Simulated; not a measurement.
# Point defect Ru on the Al site (Ru_Al) in RuAl (Pm-3m)

All values below come from PBE, PAW (plane waves to 420 eV). Cell and caveats: 54-site cell; 4×4×4 shifted k-points; start: the Al site; not converged in cell size; the relaxation kept the symmetry of the starting site.

Neighbours after relaxation, in Å: of the Ru atom: Ru 2.61, Ru 2.61, Ru 2.61, Ru 2.61, Ru 2.61, Ru 2.61, Ru 2.61, Ru 2.61 (the shell may go on).

Formation energies E_f are those of the neutral cell. Chemical conditions: Al-rich (Δμ(Al) = -0.84 eV, Δμ(Ru) = -0.44 eV, bounded by Al3Ru2 (I4/mmm); only phases computed here count, gases as isolated molecules at 0 K); Ru-rich (Δμ(Al) = -1.28 eV, Δμ(Ru) = 0.00 eV; only phases computed here count, gases as isolated molecules at 0 K). Reference phases: Al: fcc Al, Ru: hcp Ru.

```
charge         moment (μB)  point group  largest move off a lattice site (Å)  E_f, Al-rich (eV)  E_f, Ru-rich (eV)
------  ------------------  -----------  -----------------------------------  -----------------  -----------------
0       not spin-polarised           Oh                                 0.02               1.79               0.91
```

Point groups are those of the whole cell at tolerances of 0.03 and 0.1 Å ("near" where only the looser one holds); none is given for unsettled states.

All states together cost around 4 core-minutes (rough).
